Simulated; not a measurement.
Start of a relaxation of (Ge)4/(ZnSe)2 zinc blende (110) superlattice on GaAs (the substrate's cell is 0.1 % off cubic on its mesh, so the two in-plane strains differ):

```yaml
crystal:
  lattice:
    - [4.06417, 0.00000, 0.00000]
    - [0.00000, 5.74176, 0.00000]
    - [0.00000, 0.00000, 12.20452]
  atoms:
    - { symbol: Ge, position: [0.00000, 0.00000, 0.00000] }
    - { symbol: Ge, position: [0.50000, 0.25000, 0.00000] }
    - { symbol: Ge, position: [0.50000, 0.50000, 0.16699] }
    - { symbol: Ge, position: [0.00000, 0.75000, 0.16699] }
    - { symbol: Ge, position: [0.00000, 0.00000, 0.33399] }
    - { symbol: Ge, position: [0.50000, 0.25000, 0.33399] }
    - { symbol: Ge, position: [0.50000, 0.50000, 0.50098] }
    - { symbol: Ge, position: [0.00000, 0.75000, 0.50098] }
    - { symbol: Zn, position: [0.00000, 0.00000, 0.66749] }
    - { symbol: Se, position: [0.50000, 0.25000, 0.66749] }
    - { symbol: Zn, position: [0.50000, 0.50000, 0.83350] }
    - { symbol: Se, position: [0.00000, 0.75000, 0.83350] }
```

Level of theory: PBE (plane waves to 420 eV, PAW). No spin–orbit coupling. Its k-point mesh 8×6×3, Fermi–Dirac width 0.01 eV.

Held fixed: cell quantities a, b, angles; free forces relaxed under 0.02 eV/Å.

### Question
What does it relax into, and how much energy is released?

### Answer
The energy falls by 0.220 eV, and the end has space group Pmn2_1, which the start had and the run cannot lower.

```yaml
crystal:
  lattice:
    - [4.06417, 0.00000, 0.00000]
    - [0.00000, 5.74176, 0.00000]
    - [0.00000, 0.00000, 12.29218]
  atoms:
    - { symbol: Ge, position: [0.00000, 0.00255, 0.00985] }
    - { symbol: Ge, position: [0.50000, 0.24970, 0.99521] }
    - { symbol: Ge, position: [0.50000, 0.47814, 0.16748] }
    - { symbol: Ge, position: [0.00000, 0.72856, 0.16743] }
    - { symbol: Ge, position: [0.00000, 0.97814, 0.33350] }
    - { symbol: Ge, position: [0.50000, 0.22856, 0.33355] }
    - { symbol: Ge, position: [0.50000, 0.50255, 0.49113] }
    - { symbol: Ge, position: [0.00000, 0.74970, 0.50577] }
    - { symbol: Zn, position: [0.00000, 0.01518, 0.66117] }
    - { symbol: Se, position: [0.50000, 0.27587, 0.66667] }
    - { symbol: Zn, position: [0.50000, 0.51518, 0.83982] }
    - { symbol: Se, position: [0.00000, 0.77587, 0.83432] }
```
